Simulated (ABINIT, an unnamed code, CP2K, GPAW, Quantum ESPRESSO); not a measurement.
**Code comparison for PbS (Fm-3m, 2 atoms in the cell)**

Zone-centre phonon calculation without LO–TO splitting: the highest frequency below is that of the threefold optical mode, which stands for the transverse one. The longitudinal mode of this polar crystal lies well above it.

```
CELL_PARAMETERS angstrom
      0.00000     2.93080     2.93080
      2.93080     0.00000     2.93080
      2.93080     2.93080     0.00000
ATOMIC_POSITIONS crystal
  Pb 0.00000 0.00000 0.00000
  S  0.50000 0.50000 0.50000
```

Shared settings, as the unnamed code writes them: kpoints.mp_grid.grid = 5 5 5; scf.occupations.method = fermi_dirac; scf.occupations.width = 0.01 eV. Potentials and cutoffs stand in the table.

| code | model | highest zone-centre frequency (cm⁻¹) | cutoff |
|---|---|---|---|
| ABINIT | PBE, norm-conserving pseudopotentials (PseudoDojo nc-sr-05 PBE standard) | 92 | 31 Ha |
| Quantum ESPRESSO | PBE, GBRV 1.5 ultrasoft (PBE) pseudopotentials | 88 | 40 Ry |
| CP2K | PBE, GPW, DZVP-MOLOPT-PBE-GTH basis, GTH-PBE potentials (POTENTIAL_UZH) | 108 | grid 400 Ry |
| GPAW | PBE, GPAW PAW datasets PBE (gpaw-data 1.0.1) | 85 | 600 eV |
| unnamed code | PBE, default PAW files | 90 | default |

On the unnamed code's run: spin-orbit coupling is off.

The spread over the programs that give each value: highest zone-centre frequency within 23.0 cm⁻¹.

CP2K uses small atom-centred bases, whose incompleteness enters pressures, forces and empty levels differently from a plane-wave cutoff. Its Pb potential here also has only 4 valence electrons, with the 5d shell in the core, while the unnamed code and GPAW treat 5d as valence (20 electrons per cell against CP2K's 10). These runs don't separate the two effects.

This mesh misses zone-boundary points where a band edge of such crystals can lie, so no gaps are given. The frequencies, too, may shift on a denser mesh.

The starting cell has typed, rounded lattice constants, without a prior relaxation at this level. Its lattice was rescaled by a random factor within 2.5 % of one.

Keys are those of the unnamed code.
